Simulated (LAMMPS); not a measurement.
MD of CdTe (zinc blende) at zero pressure over temperature, 4096 atoms; each row names its start.

All values are model results, not measurements: classical MD, pair style sw, file CdTe.sw, run in LAMMPS.

```
T (K), start                                                 state                    volume                  enthalpy  first peak of g(r), Cd-Te  coordination number of Cd by Te                        D(Cd)                        D(Te)
-------------  ---------------------------------------------------  ------------------------  ------------------------  -------------------------  -------------------------------  ---------------------------  ---------------------------
100, crystal                   crystal; no diffusion seen in 30 ps  34.5280 ± 0.0003 Å³/atom  -2.0341 ± 0.0001 eV/atom        2.82 Å, height 23.1         4.00 (counted to 3.86 Å)                            -                            -
200, crystal                   crystal; no diffusion seen in 30 ps  34.6268 ± 0.0002 Å³/atom  -2.0081 ± 0.0001 eV/atom        2.82 Å, height 16.6         4.00 (counted to 3.90 Å)                            -                            -
300, crystal                   crystal; no diffusion seen in 30 ps  34.7235 ± 0.0005 Å³/atom  -1.9817 ± 0.0001 eV/atom        2.82 Å, height 13.6         4.00 (counted to 3.94 Å)                            -                            -
610, crystal                   crystal; no diffusion seen in 30 ps    35.010 ± 0.001 Å³/atom  -1.8984 ± 0.0001 eV/atom         2.82 Å, height 9.5         4.00 (counted to 3.98 Å)                            -                            -
810, crystal                   crystal; no diffusion seen in 30 ps  35.2004 ± 0.0007 Å³/atom  -1.8435 ± 0.0001 eV/atom         2.83 Å, height 8.1         4.00 (counted to 4.06 Å)                            -                            -
1010, crystal                  crystal; no diffusion seen in 30 ps    35.399 ± 0.001 Å³/atom  -1.7876 ± 0.0001 eV/atom         2.83 Å, height 7.3         4.00 (counted to 3.90 Å)                            -                            -
1220, crystal                  crystal; no diffusion seen in 30 ps    35.625 ± 0.002 Å³/atom  -1.7270 ± 0.0002 eV/atom         2.83 Å, height 6.6         4.00 (counted to 3.94 Å)                            -                            -
1420, crystal                  crystal; no diffusion seen in 30 ps    35.871 ± 0.003 Å³/atom  -1.6674 ± 0.0002 eV/atom         2.83 Å, height 6.0         4.00 (counted to 3.94 Å)                            -                            -
1620, crystal                  crystal; no diffusion seen in 30 ps    36.156 ± 0.003 Å³/atom  -1.6023 ± 0.0005 eV/atom         2.85 Å, height 5.6         3.99 (counted to 3.90 Å)                            -                            -
740, melt      slow or partial motion within 60 ps, no clear phase      36.28 ± 0.06 Å³/atom    -1.631 ± 0.004 eV/atom         2.87 Å, height 5.5         3.49 (counted to 3.66 Å)                            -                            -
940, melt                                                   liquid      36.55 ± 0.01 Å³/atom    -1.553 ± 0.003 eV/atom         2.89 Å, height 4.6         3.61 (counted to 3.74 Å)                            -                            -
1080, melt                                                  liquid    36.723 ± 0.008 Å³/atom  -1.4723 ± 0.0006 eV/atom         2.93 Å, height 3.8         3.66 (counted to 3.78 Å)  (1.87 ± 0.04) × 10^-5 cm²/s  (1.95 ± 0.08) × 10^-5 cm²/s
1220, melt                                                  liquid      37.13 ± 0.02 Å³/atom  -1.4036 ± 0.0010 eV/atom         2.95 Å, height 3.4         3.80 (counted to 3.90 Å)  (3.43 ± 0.05) × 10^-5 cm²/s  (3.64 ± 0.03) × 10^-5 cm²/s
1350, melt                                                  liquid      37.57 ± 0.02 Å³/atom  -1.3487 ± 0.0004 eV/atom         2.97 Å, height 3.1         3.89 (counted to 3.98 Å)  (5.42 ± 0.10) × 10^-5 cm²/s    (5.9 ± 0.2) × 10^-5 cm²/s
1490, melt                                                  liquid      38.26 ± 0.03 Å³/atom  -1.2913 ± 0.0005 eV/atom         2.97 Å, height 2.9         3.79 (counted to 3.98 Å)    (8.2 ± 0.2) × 10^-5 cm²/s    (8.5 ± 0.3) × 10^-5 cm²/s
1690, melt                                                  liquid      39.31 ± 0.04 Å³/atom  -1.2174 ± 0.0005 eV/atom         2.98 Å, height 2.7         3.92 (counted to 4.10 Å)  (1.18 ± 0.01) × 10^-4 cm²/s  (1.22 ± 0.03) × 10^-4 cm²/s
1890, melt                                                  liquid      40.84 ± 0.07 Å³/atom  -1.1451 ± 0.0007 eV/atom         2.96 Å, height 2.5         3.68 (counted to 4.06 Å)  (1.55 ± 0.02) × 10^-4 cm²/s  (1.67 ± 0.03) × 10^-4 cm²/s
2160, melt                                                  liquid      43.31 ± 0.08 Å³/atom  -1.0500 ± 0.0009 eV/atom         2.99 Å, height 2.4         3.55 (counted to 4.10 Å)  (2.31 ± 0.04) × 10^-4 cm²/s  (2.23 ± 0.04) × 10^-4 cm²/s
```

Caution (rows 1420, crystal; 1620, crystal): this crystal lies over the melting point of about 1360 K that CdTe.sw gives, so it is superheated.

Caution (rows 740, melt; 940, melt; 1220, melt): enthalpy drifts during the constant-pressure average: a transition or slow ageing; fluctuation values are void.

Caution (rows 940, melt; 1080, melt; 1220, melt; 1350, melt; 1490, melt; 1690, melt; 1890, melt; 2160, melt): the real compound melts congruently only under the pressure of its own vapour and loses its more volatile element when open.

Caution (rows 940, melt; 1080, melt; 1220, melt): this liquid lies under the melting point of about 1360 K that CdTe.sw gives, so it is undercooled.

From the crystal rows between 100 and 300 K, estimate the mean linear expansion coefficient and the heat capacity. The slope of ln V over three gives 9.4 × 10^-6 /K, and dH/dT = 3.0 kB/atom. Nuclei are classical here, so the heat capacity stays near 3 kB/atom, where a real crystal's falls off below its Debye temperature.

Fit an Arrhenius law to the diffusion of Cd in the liquid. ln D against 1/T from 1080 to 2160 K gives an activation energy of 0.46 eV and D0 = 0.0028 cm²/s.

Fit an Arrhenius law to the diffusion of Te in the liquid. ln D against 1/T from 1080 to 2160 K gives an activation energy of 0.45 eV and D0 = 0.0027 cm²/s.

States go by the mean squared displacement: a species diffuses where it passes 1.5 Å², still rises and gives D over 1e-6 cm²/s; a crystal has left its structure where atoms lie 0.35 Å off their sites on average or a cubic box changes its shape by 3 %, or the axial ratios of another lie 8 % off the starting cell's, which the potential's own relaxation can also do.

Errors of D are the spread over four groups of atoms in one short run; a floor of about 5 %, a picked value, is safer.

The ± values are statistical; the model's systematic error is not in them.
